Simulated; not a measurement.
Base system: BeSe in the zinc blende structure (space group F-43m, No. 216; a = 5.129 Å).

Now apply this change: cell and atoms relaxed at a pressure of 3 GPa.

Levels (PAW): PBEsol (420 eV, no SOC); r2SCAN (500 eV, no spin-orbit coupling); HSE06 (420 eV, no SOC).

One geometry, relaxed with PBEsol, under each level:

Notes on the quantities. hole mass: degenerate bands, along [100].

```json
[
 {"level": "PBEsol", "band gap": "2.39 eV", "lowest conduction level above the VBM at special points": "X 2.39 eV; U 3.60 eV; K 3.60 eV; L 4.42 eV", "electron mass": "0.82 mₑ along k, 0.26 mₑ across (at X)", "hole mass": "0.24, 0.44, 0.44 mₑ (at Γ)", "pressure": "3.00 GPa"},
 {"level": "r2SCAN", "band gap": "3.00 eV", "lowest conduction level above the VBM at special points": "X 3.00 eV; U 4.21 eV; K 4.21 eV; L 5.11 eV", "electron mass": "0.82 mₑ along k, 0.26 mₑ across (at X)", "hole mass": "0.25, 0.45, 0.45 mₑ (at Γ)", "pressure": "4.84 GPa"},
 {"level": "HSE06", "band gap": "(withheld)", "lowest conduction level above the VBM at special points": "(withheld)", "electron mass": "–", "hole mass": "–", "pressure": "–"}
]
```

Question: Give the withheld HSE06 results. The special points listed for HSE06 are Γ, K, U and X, without L.

Answer: 
- HSE06, band gap: 3.36 eV
- HSE06, lowest conduction level above the VBM at special points: X 3.36 eV; U 4.60 eV; K 4.60 eV; Γ 5.81 eV

Single points use the geometry relaxed with PBEsol. Their cutoffs differ, which shifts pressures a little. The hybrid gap comes from the SCF mesh plus the semilocal run's edge points and a few special points and is an upper bound. Load acts through the strain it causes; cell and atoms are relaxed under it. Effective masses come from finite differences of ±0.01 Å⁻¹. Along k means along the line from Γ to the band edge. No phonon test of stability was made.
